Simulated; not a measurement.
Ti under a change: uniaxial strain ε_xx = +1.00 %

Take Ti in the hcp (Mg type) structure (space group P6_3/mmc, No. 194; a = 2.9398 Å, c = 4.6540 Å; relaxed with 0.1 eV smearing) as the base. Axes: x lies along a and z along c of the hexagonal cell.

Now apply this change: the cell is stretched by 1.00 % along x with no lateral relaxation, atoms relaxed at fixed cell.

The values are results of PBE/PAW, without spin-orbit coupling, not measurements. k-mesh 23×23×13 (Γ-centred); smearing 0.1 eV (Fermi–Dirac).

The volume per atom rises by 0.17 Å³ to 17.59 Å³ and the space group becomes Cmcm (No. 63) (base: P6_3/mmc (No. 194)). The shortest interatomic distance stays essentially unchanged (288.0 pm against 288.1 pm) and the energy increases by 0.9 meV/atom. The pressure (mean of the normal stresses, compression positive) goes from zero to -1.1 GPa and the band gap is still zero. The largest internal atomic displacement amounts to 0.012 Å and the stress (xx, yy, zz, yz, xz, xy; compression positive) amounts to (-1.5, -1.0, -0.7, 0.0, 0.0, 0.0) GPa.

Final structure:

```xyz
2
Lattice="2.9692 0.0000 0.0000 -1.4846 2.5459 0.0000 0.0000 0.0000 4.6540" Properties=species:S:1:pos:R:3 pbc="T T T"
Ti     1.4846     0.8602     3.4905
Ti     0.0000     1.6857     1.1635
```

No phonon test of stability was made. The final runs are not spin-polarised.
